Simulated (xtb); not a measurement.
xtb 6.7.1, GFN2-xTB: Ni(nacnac)2(NH3)2, charge 0, multiplicity 3, 53 atoms. The geometry is a generated start, not checked to be a minimum at this level.

```yaml
run_flags: --grad
method: GFN2-xTB
"--acc": 1 (default)
"--etemp (K)": 300 (default)
basis_functions: 122
valence_electrons: 128
```

Charge 0 and multiplicity 3 are set for this test and not shown to be the ground state. GFN-xTB has no spin term: --uhf 2 sets the occupations alone.

One run each on 1 thread. Values of broydamp tried: 0.02, 0.05, 0.1, 0.2, 0.4 (default), 0.6, 0.8, 1.

Question: How does the count of SCC iterations change with broydamp, and where is it least?

Answer: Fewest SCC iterations, within one of each other: 0.4 (default) with 15, 0.6 with 16. The count rises to 28 at 0.02. All converge to one solution.

```csv
broydamp,SCC iterations,end
0.02,28,same solution
0.05,24,same solution
0.1,20,same solution
0.2,17,same solution
0.4 (default),15,same solution
0.6,16,same solution
0.8,17,same solution
1,20,same solution
```
